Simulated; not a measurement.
Take Fe in the bcc (W type) structure (space group Im-3m, No. 229; a = 2.787 Å; ferromagnetic) as the base.

The other end (x = 1) is Cr in the bcc (W type) structure (space group Im-3m, No. 229; non-magnetic): 11.14 Å³/atom, gap zero.

Computed with plane-wave PAW DFT at the PBEsol level (unnamed code 420 eV), no spin-orbit coupling.

For the base:

```
Quantity            Value
---------------  --------
Volume per atom  10.82 Å³
```

The change: Cr replaces 66.7 % of the Fe, ordered in a cell of 3 atoms (starting symmetry P-3m1) and fully relaxed.

Starting cell:

```yaml
crystal:
  lattice:
    - [-1.40260, 1.40260, 1.40260]
    - [-2.80520, -2.80520, 0.00000]
    - [2.80520, 0.00000, 2.80520]
  atoms:
    - { symbol: Fe, position: [0.00000, 0.00000, 0.00000] }
    - { symbol: Cr, position: [0.66667, 0.33333, 0.66667] }
    - { symbol: Cr, position: [0.33333, 0.66667, 0.33333] }
```

Question: Predict the new volume per atom.

Answer: The volume per atom goes up by 0.151 Å³ to 10.98 Å³.

Question: What does the calculation give for the mixing energy after the change?

Answer: The mixing energy amounts to +0.09 eV/atom (to 0.01 eV only: unlike meshes or grids).

Other magnetic orders, which the real material may have, were not ruled out. These are small ordered cells, not random alloys; other orderings at the same x differ. Whether these cells are dynamically stable was not tested. Seeded moments were not kept for Fe → Cr. Spin-polarised in the final run: Cr2Fe and base; the other runs are not. Real Cr is antiferromagnetic at low temperature and ambient pressure, an order that this cell doesn't hold.
